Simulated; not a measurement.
## How far PBE and r2SCAN part for WSi2, uniaxial stress, 8 GPa compression along x

Start from WSi2 (space group I4/mmm, No. 139; a = 3.229 Å, c = 7.870 Å; relaxed with 0.1 eV smearing). Axes: x, y, z lie along a, b, c of the conventional cell.

(Cell as relaxed with PBE.)

Levels (PAW): PBE (420 eV, spin-orbit coupling left out); r2SCAN (500 eV, no spin-orbit coupling).

Each level relaxes its own structure.

```tsv
base	PBE	r2SCAN
volume per atom	13.67 Å³	13.42 Å³
lattice parameter a	3.229 Å	3.211 Å
band gap	zero	zero
```

Perturbation: uniaxial stress, 8 GPa compression along x, with the cell and atoms free to relax against it.

```csv
quantity,PBE,r2SCAN
energy relative to the base (free energy F),+7.0 meV/atom,+6.3 meV/atom
volume per atom,13.50 Å³,13.26 Å³
mean lateral Poisson ratio,0.20,0.19
```

PBE's energy relative to the base lies 0.7 meV/atom above r2SCAN's; PBE's volume per atom lies 0.248 Å³ above r2SCAN's (1.9 %). Neither level is exact; r2SCAN is the comparison here, not a measurement.

Load acts through the strain it causes; cell and atoms are relaxed under it. Beyond what the load breaks, stability against distortions was not tested. All final runs are without spin polarisation.
